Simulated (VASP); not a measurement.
**ZnS: energy against strain**

ZnS (zinc blende, F-43m, 20.135 Å³/atom at zero strain, cube axes along x, y and z; this cell is slightly compressed at the level used, hence the linear term in the energy) under an equal strain ε along x and y, with z held. PBE in VASP (plane waves, PAW), 480 eV, 10×10×10 Γ-centred mesh, Gaussian smearing 0.05 eV; ions are relaxed within the symmetry of each cell.

Here s stands for strain and y for E less E0.

```csv
strain (%),E less E0 (meV/atom)
-1.50,5.53
-1.00,2.66
-0.50,0.83
0.00,0.00
0.50,0.13
1.00,1.21
1.50,3.18
3.00,?
```

The 7 complete rows are fitted with a parabola, y against s. Least squares gives y = -0.002 - 0.7607·s + 1.9367·s². Residuals (row less fit): 0.033, -0.035, -0.033, 0.002, 0.028, 0.036, -0.035; standard error 0.041 (degrees of freedom: 4). Twice the quadratic coefficient over the volume, 2 × 1.9367 meV × 10⁴ × 0.1602 / 20.135 Å³, is the elastic constants 2(C11 + C12) = 308 ± 3 GPa.

Question: Predict the withheld y at s = 3.00 from the fit, and compare with the calculation.

Answer: y = -0.002 - 0.7607 × 3.0 + 1.9367 × 3.0² = 15.146 meV/atom. The calculation gives 14.24 meV/atom, 0.906 meV/atom below the prediction (6.4 % of the range of y in the table). The row lies outside the fitted rows, so this is an extrapolation. From the scatter of the fitted rows alone, a prediction at this place has a standard error of 0.157 meV/atom, so the miss is 5.8 times that.

One order more, fitted to all 13 runs of the series, follows each within 0.01, so the miss is the next term of a smooth law. Rows are the converged runs of the series near zero and its far end; series whose fitted rows scatter by over a few per cent of the range, as at a crossing or softening among them, aren't shown in this form. Most that stay on the fit to the last digits aren't either.
